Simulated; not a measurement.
**CaS: biaxial strain +2.50 %, plane normal [111], relaxed out of plane**

Base system: CaS in the rock salt structure (space group Fm-3m, No. 225; a = 5.7120 Å). Axes: x, y, z lie along the cube axes.

One thing is altered: biaxial strain +2.50 %, plane normal [111], relaxed out of plane (Cartesian); in-plane vectors clamped, the third vector and the atoms free.

Computed with PBE, no spin-orbit coupling. Γ-centred 10×10×10 mesh, Fermi–Dirac width 0.05 eV.

The volume per atom goes up by 0.76 Å³ to 24.06 Å³ and the space group changes from Fm-3m (No. 225) to R-3m (No. 166). The shortest interatomic distance goes up by 0.032 Å to 2.888 Å and the energy rises by 9.8 meV/atom. The pressure (mean of the normal stresses, compression positive) drops by 1.73 GPa, from -0.01 GPa to -1.74 GPa and the band gap decreases by 0.07 eV, from 2.38 eV to 2.31 eV. The gap character is indirect, Γ → F and the smallest direct gap shrinks by 0.066 eV, from 3.18 eV to 3.12 eV. The electron mass changes from 1.4 mₑ along k, 0.31 mₑ across (at X) to 1.4 mₑ along k, 0.33 mₑ across (at X) and the hole mass comes out as 0.28 mₑ out of plane, 0.84 mₑ in plane (at Γ). The valence-band top at Γ (three highest levels, from the VBM) changes from 0.00, 0.00, 0.00 eV to 0.00, -0.20, -0.20 eV and the out-of-plane strain comes out as -1.72 %. The ratio −ε⊥/ε∥ is 0.69.

Final structure (turned so that z lies along the plane normal):

```
CELL_PARAMETERS angstrom
      4.13999     0.00000     0.00000
      2.06999     3.58534     0.00000
      2.06999    -1.19511     3.24124
ATOMIC_POSITIONS crystal
  Ca 0.00000 0.00000 0.00000
  S  0.00000 0.50000 0.50000
```

Cost of the whole job for the changed cell (relaxation, final SCF and bands): roughly 20 core-seconds.

Masses are band curvatures over ±0.01 Å⁻¹ around the edge. Along k means along the line from Γ to the band edge. Whether these cells are dynamically stable was not tested. k-point labels follow each cell's own Brillouin zone.
